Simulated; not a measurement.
**Response to strain in PtS2**

The reference is PtS2 in the CdI2 type structure (space group P-3m1, No. 164; a = 3.5595 Å, c = 4.3823 Å; layered; relaxed with 0.1 eV smearing). Axes: x lies along a and z along c of the hexagonal cell.

Strains are applied to the cell and any free atomic positions relax; under biaxial strain the out-of-plane vector relaxes too; under stress the whole cell relaxes.

All numbers come from Kohn–Sham DFT with the PBEsol-D3(BJ) functional, run with PAW and 420 eV plane waves, no spin-orbit coupling.

Problem. Only one of these has a band gap. Which?
A. uniaxial stress, 1 GPa tension along z
B. isotropic strain −1.66 %
C. uniaxial strain ε_xx = +0.58 %
D. isotropic strain +5.88 %
E. biaxial strain −3.81 %, plane normal [001], relaxed out of plane

Solution. D, isotropic strain +5.88 %. Computed: isotropic strain +5.88 %: 0.07 eV; uniaxial stress, 1 GPa tension along z: zero; biaxial strain −3.81 %, plane normal [001], relaxed out of plane: zero; isotropic strain −1.66 %: zero; uniaxial strain ε_xx = +0.58 %: zero

With Pt present, leaving out spin-orbit coupling can change the band edges. Stability under load was not tested beyond the relaxation. All final runs are without spin polarisation. At this level the layers of PtS2 relax much too close together: the measured c is clearly longer, and real bulk PtS2 is a semiconductor. The zero gaps here belong to these overly compressed layers.
